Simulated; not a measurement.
Electron-phonon data for YB2C2 (P4_2/mmc)

Here is the system:

```
CELL_PARAMETERS angstrom
      3.78045     0.00000     0.00000
      0.00000     3.78045     0.00000
      0.00000     0.00000     7.06867
ATOMIC_POSITIONS crystal
  Y  0.00000 0.00000 0.75000
  Y  0.00000 0.00000 0.25000
  B  0.21575 0.50000 0.00000
  B  0.78425 0.50000 0.00000
  B  0.50000 0.21575 0.50000
  B  0.50000 0.78425 0.50000
  C  0.50000 0.18736 0.00000
  C  0.50000 0.81264 0.00000
  C  0.81264 0.50000 0.50000
  C  0.18736 0.50000 0.50000
```

The numbers are results of PBEsol, DFPT electron-phonon coupling, linearised Boltzmann equation (plane waves, PAW, scalar-relativistic), not measurements. Cell: relaxed with this functional, without spin-orbit coupling.

```yaml
resistivity at 300 K: 15.6 (x), 15.6 (y), 19.5 (z) μΩ·cm
resistivity at 77 K: 0.96 (x), 0.96 (y), 1.11 (z) μΩ·cm
electron mean free path at 300 K (weighted by the current that each state carries): 10.2 (x), 10.2 (y), 8.8 (z) nm
electron-phonon coupling λ: 0.47
transport coupling λ_tr: 0.47 (x), 0.47 (y), 0.53 (z)
logarithmic_mean_phonon_energy: 36 meV
density of states at the Fermi level: 0.95 states/(eV·spin·cell)
drude_plasma_energy: 5.1 (x), 5.1 (y), 5.0 (z) eV
Tc for μ* = 0.10 (anisotropic Eliashberg): 3.7 K
Tc for μ* = 0.13 (anisotropic Eliashberg): 2.1 K
```

A metal at this level (no band gap). Only scattering by harmonic phonons is included (no impurities, grain boundaries, electron-electron scattering or thermal expansion). Spin-orbit coupling is left out. At a coupling this weak a few per cent in λ move Tc by tens of per cent. The run warned that the eigensolver left some states short of its tolerance. Halving the electron mesh (24x24x12) moves the resistivity by up to 2 % at 300 K, the mean free path by up to 2 %, the coupling by up to 1 %, Tc by up to 1 %. Smearing 0.20 eV; phonons on a 4x4x2 q mesh, which this run doesn't test and which matters most at low temperature. Tc comes from the anisotropic Migdal-Eliashberg equations with μ*, a chosen number, referred to 54 meV.

Computed structure with no diffraction record at hand here (it may be known, metastable or hypothetical): YB2C2 (P4_2/mmc).
